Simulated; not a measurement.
# How far PBE and r2SCAN part for LiBr, Br on a Li site (antisite)

Take a 16-atom supercell of LiBr in the rock salt structure (space group Fm-3m, No. 225; a = 5.511 Å) at its relaxed geometry as the base.

(Cell as relaxed with PBE.)

Levels (PAW): PBE (420 eV, without spin-orbit coupling); r2SCAN (500 eV, no spin-orbit coupling).

Each level relaxes its own structure.

One thing is altered: a neutral Br on a Li site (antisite), atoms relaxed at fixed cell, starting from a slightly rattled geometry.

```csv
quantity,PBE,r2SCAN
pressure,3.2 GPa,___
largest displacement of a host atom from its site in the perfect cell,0.35 Å,___
```

Q: Given the PBE results, estimate those of r2SCAN.

A: 
- pressure, r2SCAN: 3.6 GPa
- largest displacement of a host atom from its site in the perfect cell, r2SCAN: 0.36 Å

PBE's pressure lies 0.4 GPa below r2SCAN's. Neither level is exact; r2SCAN is the comparison here, not a measurement.

Other magnetic orders, which the real material may have, were not ruled out. In so small a cell the defect repeats every few ångströms: this is an ordered compound, not a dilute defect.
